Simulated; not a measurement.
# CdSe: pressure 0.3 GPa

Base system: CdSe in the wurtzite structure (space group P6_3mc, No. 186; a = 4.383 Å, c = 7.155 Å).

It is then changed as follows: cell and atoms relaxed at a pressure of 0.3 GPa.

The values are results of PBE, scalar-relativistic without spin-orbit coupling, earlier PAW set, not measurements. k-mesh 9×9×5 (Γ-centred); smearing 0.05 eV (Fermi–Dirac).

* **Volume per atom**: 29.56 Å³ (base 29.76 Å³)
* **Density**: 5.37 g/cm³ (base 5.34 g/cm³)
* **Lattice parameter a**: 437.3 pm (base 438.3 pm)
* **c/a ratio**: 1.633 (base 1.632)
* **Shortest interatomic distance**: 267.6 pm (base 268.2 pm)
* **Enthalpy H = E + PV relative to the base's energy**: +0.06 eV/atom
* **Band gap**: 0.56 eV (base 0.54 eV)
* **Gap character**: direct at Γ (base direct at Γ)
* **Electron mass (principal values)**: 0.057, 0.059, 0.059 mₑ (at Γ) (base 0.057 mₑ (at Γ))
* **Valence-band top at Γ (three highest levels, from the VBM)**: 0.00, 0.00, -0.04 eV (base 0.00, 0.00, -0.04 eV)

Cost of the whole job for the changed cell (relaxation, final SCF and bands): about 40 core-seconds (a rough figure).

Load acts through the strain it causes; cell and atoms are relaxed under it. Masses are band curvatures over ±0.01 Å⁻¹ around the edge. One number stands for values within 4 % of each other. Whether these cells are dynamically stable was not tested.
